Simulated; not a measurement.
Several settings converged on a (001) slab of ZrS2 (cut from a parent of space group no. 164; 6 atoms in the cell)

```yaml
crystal:
  lattice:
    - [3.67098, 0.00000, 0.00000]
    - [-1.83549, 3.17916, 0.00000]
    - [0.00000, 0.00000, 22.75608]
  atoms:
    - { symbol: Zr, position: [0.00000, 0.00000, 0.37174] }
    - { symbol: S, position: [0.33333, 0.66667, 0.43587] }
    - { symbol: S, position: [0.66667, 0.33333, 0.30761] }
    - { symbol: Zr, position: [0.00000, 0.00000, 0.62826] }
    - { symbol: S, position: [0.33333, 0.66667, 0.69239] }
    - { symbol: S, position: [0.66667, 0.33333, 0.56413] }
```

Base method: PBE (plane waves, PAW).

Base settings: basis.ecutwfc = 420 eV; kpoints.mp_grid.grid = 7 7 1; hamiltonian.xc = pbe; hamiltonian.pseudopotentials = {kind: paw} (the program's default PAW files); scf.occupations.method = fermi_dirac; scf.occupations.width = 0.02 eV.

The count of work is k-points × plane waves × bands × iterations; it is no time. 

**The k-point mesh**

Only quantities that move along the ladder and can be compared are tabulated.

```csv
kpoints.mp_grid.grid,free energy less the last step's (meV/atom),largest difference of a force vector from the last step's (eV/Å),gap on the mesh (eV),count of work / last
2 2 1,312.02,0.435,0.833,0.050
3 3 1,57.80,0.129,1.195,0.075
4 4 1,23.29,0.026,1.041,0.10
5 5 1,8.69,0.019,1.133,0.12
6 6 1,3.20,0.010,1.068,0.17
7 7 1,1.27,0.005,1.111,0.20
8 8 1,0.53,0.002,1.074,0.25
9 9 1,0.23,0.001,1.098,0.30
10 10 1,0.10,0.001,1.075,0.35
12 12 1,0.02,0.000,1.075,0.47
14 14 1,0.00,0.000,1.075,0.60
17 17 1,0.00,0.000,1.082,0.82
19 19 1,0.00,0.000,1.081,1.0
```

Coarsest kpoints.mp_grid.grid that holds the free energy within 5 meV/atom of the last step, with all finer ones: 6 6 1, at 0.17 of the last step's count of work; the step before is off by 8.7 meV/atom.

The gap on the mesh jumps up and down from mesh to mesh; it is no smooth measure of convergence.

**The depth of the slab**

On a (001) slab of ZrS2 (cut from a parent of space group no. 164; 3 atoms in the cell), and deeper slabs.

The mesh stays at the base's, so the ladder's end is converged at best in this setting alone.

Only quantities that move along the ladder and can be compared are tabulated.

```csv
atoms,gap on the mesh (eV),count of work / last
3,1.176,0.070
6,1.111,0.20
9,1.081,0.38
12,1.045,0.68
15,1.002,1.0
```

State of the gap on the mesh at the end of the ladder: still drifting one way, by 0.079 eV over the last two steps, so the last step is no safe reference.

On the base run: the starting cell has typed, rounded lattice constants, without a prior relaxation at this level. The slab is cut from that crystal, and its faces are unrelaxed. Its lattice was rescaled by up to half a per cent. Spin polarisation is off; the slab is made of whole S–Zr–S layers, so the cut breaks no covalent bonds, and no moments are expected. Another mesh or the band path of this cell gives a smaller gap, so this value is not converged in the mesh.

Keys are those of the program.
